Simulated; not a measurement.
Softest phonon (cm⁻¹; i marks imaginary) of NaF (rock salt, Fm-3m) at the wave vectors of a 3×3×3 supercell: harmonic, and from the free-energy Hessian of the stochastic self-consistent harmonic approximation. Plane waves, PAW; each cell fixed at the static size of its functional, times the isotropic strain in length where given.  Melting and other phases are not modelled, and a real frequency shows local stability alone: a distorted phase can still lie lower.

```tsv
run	V (Å³/atom)	harmonic	300 K	600 K
PBEsol	12.40	123	119 ± 0.1	117 ± 0.1
PBE	12.99	123	119 ± 0.1	117 ± 0.2
```

**Question.** Read from the table: how does PBE differ from PBEsol in static volume and in the softest mode, harmonic and at 300 K?

**Answer.** PBE's static volume is +4.7 % against PBEsol's. Its softest harmonic mode is 123 against 123 cm⁻¹, and at 300 K 119 against 119 cm⁻¹. The softest mode need not be the same one in both.

The PAW data sets were generated under PBE; for PBEsol their frozen cores and local potentials were regenerated with that functional.
